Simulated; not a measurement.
Structures of equal composition on the (111) surface of silicon (Si plane on top): (√3x√3)R30° Sn adatom at H3; (√3x√3)R30° Sn adatom at T4. The slabs share one bottom face, and each structure is named by its start. These are constructed structures in small cells; real faces may alloy, dewet or reconstruct in larger ones, and not all known structures of the face are among them. Slabs of about 13 Å, Fermi-Dirac smearing of 0.025 eV. Bottom of the slabs: H caps. Relaxed from the named starts with such symmetry as they have, on meshes of like density; energies extrapolated to zero smearing; spin only where a row says so; no spin-orbit coupling, no U. Brackets mark spin-polarised runs, whose order is one that fits the cell. Where a second, spin-polarised start was run, the lower counts.

All values below come from PBE (plane waves to 420 eV, PAW).

### Question
Rank these by energy per 1x1 cell (lowest first), as PBE gives it.

### Answer
(√3x√3)R30° Sn adatom at T4 (0.000 eV [spin start, no net moment], no gap on the mesh), (√3x√3)R30° Sn adatom at H3 (0.139 eV [spin, 0.3 μB a cell], no gap on the mesh)
